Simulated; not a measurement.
The parent structure is KBr in the rock salt structure (space group Fm-3m, No. 225).

```xyz
2
Lattice="0.0000 3.3527 3.3527 3.3527 0.0000 3.3527 3.3527 3.3527 0.0000" Properties=species:S:1:pos:R:3 pbc="T T T"
K      0.0000     0.0000     0.0000
Br     3.3527     3.3527     3.3527
```

Cartesian axes are those of the cell as printed.

Level of theory: PBE, PAW, 420 eV (spin-orbit coupling left out).

Before the change:

| Property | Value |
|---|---|
| Band gap | 4.31 eV |
| Pressure | 0.0 kbar |
| Electron mass | 0.39 mₑ (at Γ) |

Perturbation: the cell is compressed by 1.50 % along z with no lateral relaxation, atoms relaxed at fixed cell.

Question: Estimate the effect on the band gap, energy relative to the base, pressure and electron mass.

Answer: The band gap goes up by 0.04 eV (4.31 eV → 4.35 eV); the energy goes up by 0.9 meV/atom; the pressure (mean of the normal stresses, compression positive) goes from zero to 2.2 kbar; the electron mass stays 0.39 mₑ (at Γ).

The cells carry an imposed strain or load. Effective masses come from finite differences of ±0.01 Å⁻¹. No phonon test of stability was made.
